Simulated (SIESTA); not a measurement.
# A self-consistent single point of Cs₃Bi (I4mm, 4 atoms in the cell) with SIESTA

Computed with GGA PBEsol, numerical atomic orbitals TZP, PseudoDojo PBEsol standard norm-conserving potentials (rewritten from UPF to PSML) (SIESTA).

Input:

```
# files in the folder: Cs.psml Bi.psml (PseudoDojo PBEsol standard)
SystemName  Cs3Bi
SystemLabel Cs3Bi

NumberOfAtoms                4
NumberOfSpecies              2
%block ChemicalSpeciesLabel
  1 55 Cs
  2 83 Bi
%endblock ChemicalSpeciesLabel
LatticeConstant              6.608778 Ang
%block LatticeVectors
     0.000000000    0.707106821    0.707106821
     0.707106821    0.000000000    0.707106821
     0.707106821    0.707106821    0.000000000
%endblock LatticeVectors
AtomicCoordinatesFormat      Fractional
%block AtomicCoordinatesAndAtomicSpecies
     0.250000000    0.250000000    0.250000000  1
     0.750000000    0.750000000    0.750000000  1
     0.505350000    0.505350000    0.494650000  1
     0.000000000    0.000000000    0.000000000  2
%endblock AtomicCoordinatesAndAtomicSpecies

XC.functional                GGA
XC.authors                   PBEsol
PAO.BasisSize                TZP
PAO.EnergyShift              0.01 Ry
MeshCutoff                   350 Ry
%block kgrid.MonkhorstPack
    5   0   0  0.0
    0   5   0  0.0
    0   0   5  0.0
%endblock kgrid.MonkhorstPack
OccupationFunction           MP
OccupationMPOrder            0
ElectronicTemperature        3156.43 K

MaxSCFIterations             150
SCF.Mixer.Method             Pulay
SCF.Mixer.Weight             0.25
SCF.Mixer.History            6
SCF.DM.Tolerance             1.0E-04
Diag.ParallelOverK           true
WriteForces                  true
```

Log, with long lists cut:

```
reinit: Reading from file input.fdf

reinit: System Name: Cs3Bi
reinit: System Label: Cs3Bi

coor:   Atomic-coordinates input format  =     Fractional

siesta: Atomic coordinates (Bohr) and species
siesta:      4.41545   4.41545   4.41545  1        1
siesta:     13.24635  13.24635  13.24635  1        2
siesta:      8.83090   8.83090   8.92539  1        3
siesta:      0.00000   0.00000   0.00000  2        4

siesta: System type = bulk

initatomlists: Number of atoms, orbitals, and projectors:      4    52    86

siesta: ******************** Simulation parameters ****************************
redata: Spin configuration                          = none
redata: Time-Reversal Symmetry                      = T
redata: Number of Atomic Species                    =        2
redata: Mesh Cutoff                                 =   350.0000 Ry
redata: Net charge of the system                    =     0.0000 |e|
redata: Min. number of SCF Iter                     =        0
redata: Max. number of SCF Iter                     =      150
redata: SCF convergence failure will abort job
redata: SCF mix quantity                            = Hamiltonian
redata: Mix DM or H after convergence               =   F
redata: Recompute H after scf cycle                 =   F
redata: Mix DM in first SCF step                    =   T
redata: No kicks to SCF
redata: DM Mixing Weight for Kicks                  =     0.5000
redata: Require Harris convergence for SCF          =   F
redata: Harris energy tolerance for SCF             =     0.000100 eV
redata: Require DM convergence for SCF              =   T
redata: DM tolerance for SCF                        =     0.000100
redata: Require EDM convergence for SCF             =   F
redata: EDM tolerance for SCF                       =     0.001000 eV
redata: Require H convergence for SCF               =   T
redata: Hamiltonian tolerance for SCF               =     0.001000 eV
redata: Require (free) Energy convergence for SCF   =   F
redata: (free) Energy tolerance for SCF             =     0.000100 eV
redata: Using DFT-D3 dispersion                     =   F
redata: Using Saved Data (generic)                  =   F
redata: Method of Calculation                       = Diagonalization
redata: Electronic Temperature                      =  3156.4300 K
redata: Number of TDED substeps                     =        3
redata: Dynamics option                             = Single-point calculation
redata: Save all siesta data in one NC              =   F
redata: ***********************************************************************

%block SCF.Mixers
  Pulay
%endblock SCF.Mixers

%block SCF.Mixer.Pulay
  # Mixing method
  method pulay
  variant stable

  # Mixing options
  weight 0.2500
  weight.linear 0.2500
  history 6
%endblock SCF.Mixer.Pulay

DM_history_depth set to one: no extrapolation allowed by default for geometry relaxation
Size of DM history Fstack: 1
Total number of electrons:    42.000000
Total ionic charge:    42.000000

* ProcessorY, Blocksize:    1  53

* Orbital distribution balance (max,min):    52    52

 Kpoints in:           75 . Kpoints trimmed:           63

siesta: k-grid: Number of k-points = 63
siesta: k-points from Monkhorst-Pack grid
siesta: k-cutoff (effective) =    16.522 Ang
siesta: k-point supercell and displacements
siesta: k-grid:     5     0     0      0.000
siesta: k-grid:     0     5     0      0.000
siesta: k-grid:     0     0     5      0.000

diag: Algorithm                                     = D&C
diag: Parallel over k                               =   F
diag: Use parallel 2D distribution                  =   F
diag: Parallel block-size                           = 53
diag: Parallel distribution                         =     1 x     1
diag: Used triangular part                          = Lower
diag: Absolute tolerance                            =  0.100E-15
diag: Orthogonalization factor                      =  0.100E-05
diag: Memory factor                                 =  1.0000

superc: Internal auxiliary supercell:     5 x     5 x     5  =     125
superc: Number of atoms, orbitals, and projectors:    500   6500  10750

                        Single-point calculation

superc: Internal auxiliary supercell:     5 x     5 x     5  =     125
superc: Number of atoms, orbitals, and projectors:    500   6500  10750

outcell: Unit cell vectors (Ang):
        0.000000    4.673112    4.673112
        4.673112    0.000000    4.673112
        4.673112    4.673112    0.000000

outcell: Cell vector modules (Ang)   :    6.608778    6.608778    6.608778
outcell: Cell angles (23,13,12) (deg):     60.0000     60.0000     60.0000
outcell: Cell volume (Ang**3)        :    204.1026
new_DM -- step:     1
Initializing Density Matrix...

Attempting to read DM from file... Failed...
DM filled with atomic data:

InitMesh: MESH = 64 x 64 x 64 = 262144
InitMesh: Mesh cutoff (required, used) =   350.000   388.786 Ry

stepf: Methfessel-Paxton step function
       Using Hermite-Gauss polynomials of order  0

        iscf     Eharris(eV)        E_KS(eV)     FreeEng(eV)     dDmax    Ef(eV) dHmax(eV)
   scf:    1    -4116.355732    -4125.904613    -4125.905073  2.214389 -3.831327  4.316675
   scf:    2    -4128.459021    -4127.352569    -4127.359656  0.235229 -3.407917  2.342477
   scf:    3    -4127.929770    -4127.714391    -4127.722699  0.211612 -3.089284  1.099651
   scf:    4    -4127.787476    -4127.757591    -4127.765974  0.102264 -3.143307  0.287845
   scf:    5    -4127.763110    -4127.761485    -4127.769883  0.033622 -3.101344  0.014506
   scf:    6    -4127.761537    -4127.761514    -4127.769912  0.002916 -3.102413  0.002298
   scf:    7    -4127.761510    -4127.761513    -4127.769909  0.000926 -3.104150  0.006084
   scf:    8    -4127.761516    -4127.761516    -4127.769913  0.001076 -3.103150  0.001348
   scf:    9    -4127.761516    -4127.761516    -4127.769913  0.000189 -3.103413  0.000147
   scf:   10    -4127.761516    -4127.761516    -4127.769913  0.000008 -3.103414  0.000040

SCF Convergence by DM+H criterion
max |DM_out - DM_in|         :     0.0000084237
max |H_out - H_in|      (eV) :     0.0000404945
SCF cycle converged after 10 iterations

Using DM_out to compute the final energy and forces

siesta: E_KS(eV) =            -4127.7615

siesta: E_KS - E_eggbox =     -4127.7615

siesta: Atomic forces (eV/Ang):
     1   -0.000007   -0.000007    0.030935
     2    0.000007    0.000007    0.030949
     3   -0.000000   -0.000000   -0.050650
     4    0.000000    0.000000   -0.010916
   Tot    0.000000    0.000000    0.000318
   Max    0.050650
   Res    0.019578    sqrt( Sum f_i^2 / 3N )
   Max    0.050650    constrained

Stress tensor Voigt[x,y,z,yz,xz,xy] (kbar):      -15.47      -15.47      -15.43       -0.02       -0.02       -0.02
(Free)E + p*V (eV/cell)    -4125.8010
Target enthalpy (eV/cell)    -4127.7699

siesta: Program's energy decomposition (eV):
siesta: Ebs     =      -702.749444
siesta: Eions   =      5339.022154
siesta: Ena     =       965.081059
siesta: Ekin    =      1478.136561
siesta: Enl     =      -140.185367
siesta: Eso     =         0.000000
siesta: Edftu   =         0.000000
siesta: DEna    =        41.678428
siesta: DUscf   =         1.879834
siesta: DUext   =         0.000000
siesta: Ex      =     -1044.028212
siesta: Ec      =       -91.301664
siesta: Exc     =     -1135.329876
siesta: Eharris =     -4127.761516
siesta: Etot    =     -4127.761516
siesta: FreeEng =     -4127.769913

siesta: Atomic forces (eV/Ang):
siesta:      1   -0.000007   -0.000007    0.030935
siesta:      2    0.000007    0.000007    0.030949
siesta:      3   -0.000000   -0.000000   -0.050650
siesta:      4    0.000000    0.000000   -0.010916
siesta: ----------------------------------------
siesta:    Tot    0.000000    0.000000    0.000318

siesta: Stress tensor (static) (eV/Ang**3):
siesta:    -0.009656   -0.000010   -0.000010
siesta:    -0.000010   -0.009656   -0.000010
siesta:    -0.000010   -0.000010   -0.009628

siesta: Cell volume =        204.102614 Ang**3

siesta: Pressure (static):
siesta:                Solid            Molecule  Units
siesta:           0.00010507          0.00010420  Ry/Bohr**3
siesta:           0.00964673          0.00956680  eV/Ang**3
siesta:          15.45576278         15.32770030  kBar
```

The run converged in 10 iterations.

The starting cell comes from a database of computed structures (which also holds hypothetical and non-ambient phases and stackings), without a prior relaxation at this level. Its lattice was rescaled by up to half a per cent. One atom was moved a little off its site on purpose. Values carry the incompleteness of an atom-centred basis.

Cost on one core of a shared machine: roughly 30 s.
